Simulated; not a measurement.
Structures of equal composition on the (115) surface of silicon: 2 pairs of surface atoms bonded, Ge on all surface atoms, no caps; 2 pairs of surface atoms bonded, Ge on all atoms bonded under the surface atoms, no caps. The slabs share one bottom face, and each structure is named by its start. These are constructed structures in small cells; real faces may alloy, dewet or reconstruct in larger ones, and not all known structures of the face are among them. Slabs of 48 Si and Ge atoms over two 1x1 cells, Fermi-Dirac smearing of 0.025 eV. Bottom of the slabs: built like the top, H on every dangling bond, free. Relaxed from the named starts with such symmetry as they have, on meshes of like density; energies extrapolated to zero smearing; spin only where a row says so; no spin-orbit coupling, no U. Brackets mark spin-polarised runs, whose order is one that fits the cell. Where a second, spin-polarised start was run, the lower counts.

These are PBE (plane waves to 420 eV, PAW) values and carry that method's errors.

**Question.** Rank these by energy per 1x1 cell (lowest first), as PBE gives it.

**Answer.** 2 pairs of surface atoms bonded, Ge on all surface atoms, no caps (0.000 eV, gap 0.47 eV on the mesh), 2 pairs of surface atoms bonded, Ge on all atoms bonded under the surface atoms, no caps (0.832 eV, gap 0.51 eV on the mesh)
